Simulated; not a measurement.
Starting geometry of a relaxation of a model of amorphous carbon (C$_{138}$), as an ab initio quench left it, thermal displacements included (the thermostat lags, so the frame can be far hotter than the set 300 K). It is a model cell: composition and starting density were chosen by hand, and all elements were melted together.

```
C
1.0
   10.71394     0.00000     0.00000
    0.00000    10.71394     0.00000
    0.00000     0.00000    10.71394
C
138
Direct
  0.27910   0.12984   0.77582
  0.04192   0.04488   0.90454
  0.12745   0.42921   0.99954
  0.69402   0.49509   0.16434
  0.12223   0.44366   0.34349
  0.30195   0.27242   0.11238
  0.17421   0.84688   0.16225
  0.76291   0.57393   0.42279
  0.49931   0.59132   0.86721
  0.29602   0.12709   0.36923
  0.51468   0.79572   0.05888
  0.27004   0.00208   0.30385
  0.11254   0.43311   0.69831
  0.26511   0.12848   0.91807
  0.97233   0.94717   0.23755
  0.37208   0.35793   0.21629
  0.72228   0.64056   0.83727
  0.78118   0.65968   0.08139
  0.64419   0.55281   0.47603
  0.85813   0.68524   0.60865
  0.82101   0.19979   0.58329
  0.07261   0.23254   0.35001
  0.27452   0.26385   0.71076
  0.97731   0.33971   0.87968
  0.16986   0.76817   0.68250
  0.19733   0.20892   0.15704
  0.59863   0.01035   0.89592
  0.59168   0.43089   0.19238
  0.91962   0.43600   0.06252
  0.05067   0.44175   0.10444
  0.40865   0.85849   0.10914
  0.78093   0.18125   0.11495
  0.64169   0.88131   0.85817
  0.81890   0.67549   0.94707
  0.72646   0.95616   0.30682
  0.09451   0.84154   0.76518
  0.85214   0.17653   0.71892
  0.91524   0.05256   0.97559
  0.74769   0.40518   0.90266
  0.63558   0.87748   0.35848
  0.13741   0.09703   0.10316
  0.92841   0.50448   0.27574
  0.52199   0.93870   0.40576
  0.86465   0.87590   0.46412
  0.43800   0.73172   0.47196
  0.14491   0.75389   0.06089
  0.84048   0.46500   0.17373
  0.55138   0.47117   0.81680
  0.54216   0.66786   0.12782
  0.22779   0.98372   0.15315
  0.96248   0.61196   0.60650
  0.26247   0.78587   0.59291
  0.53520   0.06435   0.36279
  0.60596   0.44130   0.53340
  0.41774   0.08812   0.76864
  0.01358   0.58410   0.48755
  0.70178   0.50004   0.82425
  0.19971   0.03526   0.71450
  0.87869   0.39412   0.94983
  0.93916   0.72866   0.92774
  0.69120   0.08418   0.92564
  0.84942   0.69349   0.19811
  0.24635   0.02077   0.57672
  0.23051   0.65730   0.08491
  0.59230   0.68112   0.89465
  0.86812   0.94069   0.33472
  0.49263   0.10082   0.66702
  0.67132   0.23214   0.57534
  0.43567   0.58803   0.16939
  0.88965   0.50795   0.40914
  0.46398   0.25639   0.26088
  0.43828   0.15003   0.33457
  0.03152   0.73589   0.80989
  0.47054   0.44627   0.58421
  0.31857   0.88906   0.32815
  0.46608   0.41978   0.71457
  0.89874   0.08374   0.38245
  0.68368   0.18404   0.22534
  0.82500   0.31810   0.51412
  0.20324   0.23180   0.31018
  0.10315   0.34633   0.89130
  0.57597   0.16050   0.60948
  0.31381   0.78190   0.21759
  0.92914   0.26978   0.77427
  0.32576   0.24455   0.99010
  0.13276   0.64659   0.75820
  0.58819   0.28645   0.21971
  0.69267   0.20015   0.99576
  0.26375   0.56380   0.49910
  0.77089   0.72149   0.71992
  0.04809   0.83827   0.22907
  0.32929   0.45827   0.52310
  0.31941   0.65227   0.17563
  0.28322   0.12357   0.51645
  0.05847   0.54461   0.69326
  0.86081   0.09089   0.50355
  0.00121   0.07674   0.17981
  0.34311   0.97395   0.08283
  0.77566   0.69790   0.37999
  0.21115   0.55086   0.98773
  0.30102   0.90028   0.54782
  0.38230   0.34126   0.78232
  0.05116   0.48390   0.23334
  0.66516   0.61112   0.11971
  0.82138   0.04760   0.89351
  0.16884   0.34751   0.76386
  0.64664   0.74922   0.38343
  0.91273   0.37223   0.44821
  0.69472   0.35441   0.53846
  0.88937   0.10329   0.10347
  0.13307   0.55881   0.44184
  0.65230   0.31432   0.94318
  0.22988   0.59478   0.85589
  0.40759   0.87219   0.44730
  0.95927   0.74646   0.16263
  0.00728   0.73213   0.03333
  0.30241   0.24495   0.56605
  0.35765   0.04151   0.97229
  0.10226   0.97207   0.77945
  0.46106   0.02513   0.88155
  0.53689   0.36485   0.92204
  0.83913   0.96734   0.55824
  0.98360   0.14230   0.30795
  0.41181   0.31010   0.90398
  0.56437   0.67100   0.43624
  0.66084   0.07419   0.30025
  0.80623   0.06082   0.75737
  0.04419   0.33700   0.40969
  0.46493   0.46809   0.19777
  0.72298   0.84678   0.75258
  0.57073   0.79821   0.93435
  0.77741   0.95388   0.69089
  0.86404   0.75481   0.47470
  0.35856   0.59279   0.87279
  0.31577   0.68581   0.51862
  0.13891   0.09155   0.96744
  0.30378   0.34375   0.47118
  0.25954   0.35004   0.33718
```

Computed with PBE, scalar-relativistic without spin-orbit coupling (plane waves to 420 eV, PAW). Sampling: one k-point at (1/4, 1/4, 1/4); Fermi-Dirac width 0.05 eV; no spin polarisation. One k-point is coarse where levels lie close to the Fermi energy, as here: forces can move by some tenths of an eV/Å on a denser mesh. The cell may change its shape at fixed volume.

Cut-offs for bonds: C-C 1.80 Å.

Question: What does the relaxation do?

Answer: The energy falls by 166 meV/atom in 18 steps, and the largest force component goes from 7.18 to 0.012 eV/Å. The run converged. Stress components of up to 4.7 GPa stay. Mean coordination at one set of cut-offs (metal atoms count anions alone where O, N, F or Cl are present): C 3.10 to 3.12. A later run seeded with moments kept them and lay lower, so this end isn't the lowest state found.

Question: How do the atoms move (Å, apart from the cell's own change and a common shift)?

Answer: 
| atom | dx | dy | dz |
|---|---|---|---|
| C134 | 0.08 | 0.19 | -0.38 |
| C127 | 0.30 | -0.11 | 0.13 |
| C73 | 0.08 | 0.13 | 0.30 |
| C11 | -0.18 | -0.24 | -0.10 |
| C81 | -0.01 | 0.28 | -0.14 |
| C62 | -0.14 | 0.26 | 0.09 |
| C103 | 0.01 | -0.29 | -0.07 |
| C3 | 0.05 | 0.23 | -0.17 |
| C42 | -0.11 | -0.26 | -0.09 |
| C19 | -0.02 | 0.10 | -0.27 |
| C65 | 0.01 | -0.13 | -0.25 |
| C99 | 0.07 | 0.07 | -0.26 |
| C116 | 0.01 | 0.18 | 0.21 |
| C53 | -0.14 | -0.06 | -0.23 |
| C66 | -0.10 | 0.25 | 0.05 |
| C84 | -0.01 | -0.21 | 0.17 |
| C95 | 0.04 | 0.26 | -0.04 |
| C49 | -0.16 | -0.16 | -0.14 |
| C79 | 0.07 | 0.16 | 0.19 |
| C132 | 0.25 | 0.02 | 0.06 |
| C102 | 0.09 | -0.16 | -0.18 |
| C111 | 0.06 | -0.24 | -0.06 |
| C41 | 0.00 | 0.01 | 0.25 |
| C13 | 0.04 | 0.25 | -0.03 |
| C18 | -0.11 | 0.18 | 0.13 |
| C133 | -0.21 | 0.13 | 0.00 |
| C2 | 0.18 | -0.05 | 0.15 |
| C28 | -0.09 | -0.22 | 0.01 |
| C9 | -0.04 | -0.04 | -0.23 |
| C26 | 0.12 | -0.06 | 0.19 |
| C136 | 0.05 | 0.12 | 0.19 |
| C108 | 0.08 | 0.17 | 0.12 |
| C56 | -0.01 | -0.11 | -0.19 |
| C119 | 0.09 | 0.09 | 0.18 |
| C115 | -0.03 | 0.15 | 0.16 |
| C64 | -0.14 | -0.07 | -0.16 |
| C92 | 0.20 | 0.00 | -0.09 |
| C54 | -0.04 | 0.19 | -0.10 |
| C60 | 0.07 | -0.09 | 0.18 |
| C126 | -0.12 | 0.02 | -0.17 |
| C113 | 0.11 | 0.15 | -0.09 |
| C5 | 0.13 | -0.15 | 0.02 |
| C76 | 0.11 | -0.16 | -0.06 |
| C68 | 0.07 | 0.10 | 0.16 |
| C83 | -0.09 | 0.12 | -0.13 |
| C93 | -0.16 | 0.05 | -0.09 |
| C10 | -0.07 | -0.18 | -0.04 |
| C130 | 0.18 | 0.01 | 0.06 |
| C96 | -0.11 | 0.02 | 0.15 |
| C106 | 0.01 | 0.13 | -0.14 |
| C97 | 0.02 | 0.02 | 0.19 |
| C129 | -0.15 | -0.12 | -0.04 |
| C37 | 0.18 | -0.03 | 0.04 |
| C117 | -0.18 | -0.04 | -0.06 |
| C100 | -0.10 | 0.06 | -0.15 |
| C72 | -0.13 | -0.06 | -0.11 |
| C63 | 0.11 | -0.07 | 0.13 |
| C44 | -0.11 | 0.14 | 0.01 |
| C34 | 0.01 | 0.00 | 0.18 |
| C12 | -0.04 | -0.15 | -0.07 |
| C16 | -0.08 | -0.10 | 0.11 |
| C61 | -0.01 | -0.08 | 0.15 |
| C43 | -0.09 | 0.01 | -0.15 |
| C51 | 0.09 | 0.07 | -0.12 |
| C14 | 0.04 | 0.10 | 0.13 |
| C131 | 0.02 | -0.15 | -0.08 |
| C31 | -0.10 | -0.12 | -0.07 |
| C8 | 0.06 | 0.06 | -0.15 |
| C86 | -0.02 | 0.15 | 0.06 |
| C109 | 0.01 | 0.08 | 0.14 |
| C20 | 0.06 | 0.15 | -0.03 |
| C17 | 0.12 | -0.09 | 0.04 |
| C75 | -0.02 | -0.15 | -0.06 |
| C90 | 0.13 | 0.06 | 0.06 |
| C15 | 0.04 | 0.05 | 0.14 |
| C114 | -0.06 | -0.09 | -0.11 |
| C123 | -0.03 | 0.01 | 0.15 |
| C35 | -0.07 | 0.11 | -0.06 |
| C80 | -0.02 | -0.15 | 0.01 |
| C98 | 0.00 | -0.11 | -0.10 |
| C105 | 0.03 | -0.06 | 0.13 |
| C77 | -0.11 | 0.02 | 0.09 |
| C69 | -0.12 | -0.07 | -0.04 |
| C107 | 0.04 | 0.10 | -0.09 |
| C36 | -0.01 | 0.10 | 0.10 |
| C24 | -0.06 | -0.09 | -0.08 |
| C22 | -0.06 | -0.05 | 0.11 |
| C38 | 0.14 | -0.02 | 0.01 |
| C46 | 0.00 | 0.12 | -0.07 |
| C57 | 0.01 | -0.09 | 0.10 |
| C104 | -0.11 | -0.05 | 0.05 |
| C29 | -0.07 | -0.09 | 0.07 |
| C52 | -0.10 | -0.03 | -0.07 |
| C27 | 0.04 | -0.12 | 0.00 |
| C47 | -0.10 | -0.06 | 0.04 |
| C4 | -0.07 | -0.07 | 0.07 |
| C122 | -0.04 | 0.09 | 0.07 |
| C45 | -0.03 | -0.06 | -0.09 |
| C91 | -0.05 | 0.10 | 0.01 |
| C125 | -0.02 | 0.07 | -0.08 |
| C88 | 0.03 | -0.09 | 0.06 |
| C39 | 0.00 | -0.04 | 0.10 |
| C121 | -0.01 | -0.04 | -0.10 |
| C30 | -0.02 | -0.07 | -0.07 |
| C85 | 0.05 | 0.07 | -0.06 |
| C48 | 0.06 | -0.08 | 0.00 |
| C70 | 0.07 | 0.04 | -0.06 |
| C58 | 0.05 | 0.03 | 0.08 |
| C82 | 0.05 | 0.07 | 0.04 |
| C110 | 0.09 | 0.03 | -0.03 |
| C89 | 0.06 | -0.04 | -0.06 |
| C32 | 0.01 | -0.09 | -0.03 |
| C94 | -0.08 | -0.04 | -0.04 |
| C21 | 0.01 | 0.05 | 0.08 |
| C87 | -0.01 | -0.05 | 0.08 |
| C1 | 0.03 | 0.07 | 0.06 |
| C25 | -0.02 | 0.05 | 0.07 |
| C118 | 0.09 | -0.03 | 0.00 |
| C120 | 0.05 | 0.08 | -0.02 |
| C67 | 0.06 | 0.06 | 0.00 |
| C112 | -0.01 | -0.03 | 0.08 |
| C138 | -0.03 | -0.08 | 0.01 |
| C40 | -0.06 | 0.05 | -0.03 |
| C50 | -0.04 | 0.00 | 0.07 |
| C71 | -0.03 | -0.04 | 0.06 |
| C74 | 0.06 | 0.02 | -0.04 |
| C78 | 0.01 | 0.02 | -0.07 |
| C59 | -0.02 | -0.04 | 0.06 |
| C137 | -0.01 | -0.04 | 0.06 |
| C135 | 0.05 | -0.05 | 0.00 |
| C55 | 0.03 | -0.05 | 0.01 |
| C23 | 0.05 | 0.02 | -0.02 |
| C124 | 0.01 | -0.01 | -0.06 |
| C33 | 0.01 | -0.06 | 0.02 |
| C101 | -0.01 | -0.04 | -0.04 |
| C7 | -0.02 | 0.03 | -0.04 |
| C128 | -0.05 | 0.03 | -0.01 |
| C6 | -0.01 | -0.02 | 0.04 |
